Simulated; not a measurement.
A run: WS2 with a change (isotropic strain +2.40 %); PBE-D3(BJ)/PAW, no SOC.

Input:

Input:
```yaml
crystal:
  lattice:
    - [3.2298311183, 0, 0]
    - [-1.6149155592, 2.7971157984, 0]
    - [0, 0, 12.4322150257]
  atoms:
    - { symbol: W, position: [0.6666666667, 0.3333333333, 0.75] }
    - { symbol: W, position: [0.3333333333, 0.6666666667, 0.25] }
    - { symbol: S, position: [0.6666666667, 0.3333333333, 0.3797021761] }
    - { symbol: S, position: [0.3333333333, 0.6666666667, 0.8797021761] }
    - { symbol: S, position: [0.3333333333, 0.6666666667, 0.6202978239] }
    - { symbol: S, position: [0.6666666667, 0.3333333333, 0.1202978239] }
basis: { ecutwfc: 420, ecutrho_ratio: 4, xc_grid: 2, fft_grid_basis: typed }
kpoints: { mp_grid: { grid: [12, 12, 3] } }
hamiltonian:
  xc: pbe
  dispersion: d3bj
  pseudopotentials: { kind: paw }
scf: { occupations: { method: fermi_dirac, width: 0.05 }, convergence: { dr2_threshold: 0.0000000006 } }
relax: { f_tol: 0.005, max_steps: 50 }
output: { forces: true, stress: true }
checkpoint: { write: state.ck, write_every: 1000 }
```

Output (explanatory and most iteration lines left out):

```
Relaxation: its limit of steps is 50 (relax.max_steps)
Pseudopotential: W, paw, valence charge 14
Pseudopotential: S, paw, valence charge 6
Crystal: 6 atoms, lattice volume = 112.315 Å³
Basis set: ecut = 420 eV, 2249 PW (Γ), exchange–correlation on 48×48×180 points (8 copies of the dense FFT grid, shifted against one another)
Bands: 32, of which v1, the nominal top of the filled ones, is band 26 counted from 1 (25 counted from 0)
Symmetry: 24 space group operations
Space group: P63/mmc (ITA 194), of the structure as read, at distance tolerance 4.8e-5 Å
k-points: 38 of 432
Functional: x = pbe(κ = 0.804, μ = 0.2195149727645171), c = pbe(β = 0.06672455060314922)
SCF iter   1: F=—  HF=-24385.044481 eV  |F-HF|=—  |Δ(HF+E_count)|=         —  Δρ=4.75e-3  dr2=1.03e-2  ethr=1.77e-3  ⟨swp⟩=6.0  Hψ=5506  notcnv=0
SCF iter   2: F=—  HF=-24385.051225 eV  |F-HF|=—  |Δ(HF+E_count)|=   6.74e-3  Δρ=2.63e-3  dr2=2.04e-3  ethr=1.97e-5  ⟨swp⟩=2.1  Hψ=1957  notcnv=0  defer=3
SCF 1 converged in 8 iterations: F = -24385.055909 eV  dr2 = 1.15e-10
relax step   1: F+E_penalty+E_count = -24385.05590940 eV  Δ(F+E_penalty+E_count) = +0.000e0 eV  max|allowed force component| = 1.117e0 eV/Å  Δτ_max = 0.0000 Å  (8 SCF iters, accepted)
Crystal: 6 atoms, lattice volume = 112.315 Å³
SCF iter   1: F=—  HF=-24385.120040 eV  |F-HF|=—  |Δ(HF+E_count)|=         —  Δρ=8.79e-3  dr2=9.39e-2  ethr=1.63e-4  ⟨swp⟩=1.8  Hψ=4725  notcnv=0  defer=28
SCF iter   2: F=—  HF=-24385.101727 eV  |F-HF|=—  |Δ(HF+E_count)|=   1.83e-2  Δρ=4.20e-3  dr2=1.63e-2  ethr=1.63e-4  ⟨swp⟩=2.1  Hψ=1767  notcnv=0  defer=28
SCF 2 converged in 9 iterations: F = -24385.096851 eV  dr2 = 5.00e-11
relax step   2: F+E_penalty+E_count = -24385.09685125 eV  Δ(F+E_penalty+E_count) = -4.094e-2 eV  max|allowed force component| = 1.026e0 eV/Å  Δτ_max = 0.1091 Å  (9 SCF iters, accepted)
Crystal: 6 atoms, lattice volume = 112.315 Å³
SCF iter   1: F=—  HF=-24385.198658 eV  |F-HF|=—  |Δ(HF+E_count)|=         —  Δρ=3.80e-3  dr2=1.73e-2  ethr=3.30e-4  ⟨swp⟩=4.5  Hψ=3402  notcnv=0  defer=17
SCF iter   2: F=—  HF=-24385.195341 eV  |F-HF|=—  |Δ(HF+E_count)|=   3.32e-3  Δρ=1.84e-3  dr2=3.27e-3  ethr=3.33e-5  ⟨swp⟩=1.7  Hψ=1691  notcnv=0  defer=14
SCF 3 converged in 8 iterations: F = -24385.194403 eV  dr2 = 2.61e-10
relax step   3: F+E_penalty+E_count = -24385.19440258 eV  Δ(F+E_penalty+E_count) = -9.755e-2 eV  max|allowed force component| = 3.878e-2 eV/Å  Δτ_max = 0.0466 Å  (8 SCF iters, accepted)
Crystal: 6 atoms, lattice volume = 112.315 Å³
SCF iter   1: F=—  HF=-24385.194590 eV  |F-HF|=—  |Δ(HF+E_count)|=         —  Δρ=1.56e-4  dr2=2.95e-5  ethr=5.70e-7  ⟨swp⟩=2.9  Hψ=2673  notcnv=0  defer=17
SCF iter   2: F=—  HF=-24385.194551 eV  |F-HF|=—  |Δ(HF+E_count)|=   3.92e-5  Δρ=7.51e-5  dr2=5.31e-6  ethr=5.67e-8  ⟨swp⟩=1.7  Hψ=1785  notcnv=0  defer=17
SCF 4 converged in 6 iterations: F = -24385.194553 eV  dr2 = 2.04e-10
relax step   4: F+E_penalty+E_count = -24385.19455321 eV  Δ(F+E_penalty+E_count) = -1.506e-4 eV  max|allowed force component| = 3.016e-4 eV/Å  Δτ_max = 0.0019 Å  (6 SCF iters, accepted)
SCF converged after 6 iterations
Free energy (F): -24385.194553 eV
Internal energy: -24385.194550 eV  (E = F + TS)
E sigma→0 (E₀):  -24385.194552 eV
Entropy (-TS):   -0.000003 eV (-0.001 meV/atom)
Fermi energy:    11.344081 eV
  E_disp       = -2.421632  (pairwise vdW)
--- Forces (eV/Å), atoms counted from 1 ---
  atom   1  W      0.00000000    -0.00000000     0.00000000
  atom   2  W      0.00000000     0.00000000     0.00000000
  atom   3  S     -0.00000000    -0.00000000     0.00030163
  atom   4  S     -0.00000000     0.00000000     0.00030163
  atom   5  S     -0.00000000     0.00000000    -0.00030163
  atom   6  S      0.00000000    -0.00000000    -0.00030163
--- Stress (GPa, compression-positive) ---
       -6.650261       0.000000       0.000000
       -0.000000      -6.650261       0.000000
        0.000000       0.000000      -1.432681
  P = ⅓ Tr σ = -4.9111 GPa (-49.111 kbar)
--- Relaxed structure (4 steps of the walk, 4 accepted, 0 SCFs on fresh bases) ---
  atoms:
    - { symbol: W, position: [0.6666666666666666, 0.33333333333333326, 0.7499999999999999] }
    - { symbol: W, position: [0.3333333333333333, 0.6666666666666666, 0.24999999999999997] }
    - { symbol: S, position: [0.6666666666666666, 0.33333333333333326, 0.3748334934488401] }
    - { symbol: S, position: [0.3333333333333333, 0.6666666666666666, 0.8748334934488399] }
    - { symbol: S, position: [0.3333333333333333, 0.6666666666666666, 0.6251665065511597] }
    - { symbol: S, position: [0.6666666666666666, 0.33333333333333326, 0.12516650655115982] }
```

Spin-orbit coupling, missing from the scalar runs, can matter with W. Whether these cells are dynamically stable was not tested. The cell was made from WS₂ (space group P6_3/mmc, No. 194; layered, stacked along the Cartesian z axis) by this change: isotropic strain +2.40 %.
